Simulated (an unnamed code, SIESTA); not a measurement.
Code comparison for a (100) slab of ZrB (cut from a parent of space group no. 225; 8 atoms in the cell)

Self-consistent single point, at a second geometry (atoms moved at random). First geometry:

```
CELL_PARAMETERS angstrom
      3.47376     0.00000     0.00000
     -3.47376     3.47376     0.00000
      0.00000     0.00000    23.36900
ATOMIC_POSITIONS crystal
  B  0.00000 0.00000 0.44745
  B  0.00000 0.50000 0.34233
  B  0.00000 0.00000 0.65767
  B  0.00000 0.50000 0.55256
  Zr 0.00000 0.00000 0.34233
  Zr 0.00000 0.50000 0.44745
  Zr 0.00000 0.00000 0.55256
  Zr 0.00000 0.50000 0.65767
```

Second geometry:
```
CELL_PARAMETERS angstrom
      3.47376     0.00000     0.00000
     -3.47376     3.47376     0.00000
      0.00000     0.00000    23.36900
ATOMIC_POSITIONS crystal
  B  0.01400 0.99085 0.44817
  B  0.02094 0.50343 0.34181
  B  0.98470 0.99908 0.66146
  B  0.99451 0.50282 0.55096
  Zr 0.01335 0.01745 0.34176
  Zr 0.99987 0.51101 0.44485
  Zr 0.98923 0.99552 0.55659
  Zr 0.98340 0.47986 0.65442
```

Shared settings, as the unnamed code writes them: kpoints.mp_grid.grid = 7 7 1; scf.occupations.method = gaussian; scf.occupations.width = 0.2 eV. Potentials and cutoffs stand in the table.

```tsv
code	model	ΔF from the first geometry (meV/atom)	largest force (eV/Å)	cutoff
unnamed code	PBE, PAW files	31.5	1.091	420 eV
SIESTA	GGA PBE, numerical atomic orbitals TZP, PseudoDojo PBE standard norm-conserving potentials (rewritten from UPF to PSML)	32.3	1.145	grid 400 Ry
```

Size of the force on each atom (eV/Å): Sizes of forces hide their directions.

```tsv
code	B1	B2	B3	B4	Zr5	Zr6	Zr7	Zr8
unnamed code	0.992	0.510	0.750	0.262	0.524	1.091	1.072	0.991
SIESTA	1.032	0.537	0.770	0.266	0.559	1.145	1.124	0.943
```

On the unnamed code's run: spin polarisation is off, though cut faces can carry moments; the slab shows no gap. The two faces are equivalent by symmetry in the first geometry and differ in the second only through the random moves; no dipole correction was used.

The spread over the programs that give each value: ΔF from the first geometry within 0.8 meV/atom; largest force within 0.054 eV/Å.

SIESTA uses small atom-centred bases, whose incompleteness enters pressures, forces and empty levels differently from a plane-wave cutoff.

The starting cell comes from a database of computed structures (which also holds hypothetical and non-ambient phases and stackings), without a prior relaxation at this level. The slab is cut from that crystal, and its faces are unrelaxed. For this run, on top of that: atoms moved at random.

Keys are those of the unnamed code.
